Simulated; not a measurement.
The reference is BAs in the zinc blende structure (space group F-43m, No. 216; a = 4.809 Å). Axes: x, y, z lie along the cube axes.

Computed with PBE, PAW, 420 eV (no spin-orbit coupling), earlier PAW set.

A first run, uniaxial strain ε_xx = +1.28 %, gives secant values C11 ≈ 260 GPa and C12 ≈ 59 GPa from its stress. A second run applies isotropic strain −0.71 %.

Problem. What does linear elasticity predict for the bulk modulus −ΔP/(ΔV/V₀) in the second run, and what does the run give?

Solution. Linear elasticity: (C11 + 2 C12)/3 = 130 GPa. The run gives 140 GPa; any difference comes from nonlinear terms at these strains and numerical noise.

Whether these cells are dynamically stable was not tested.
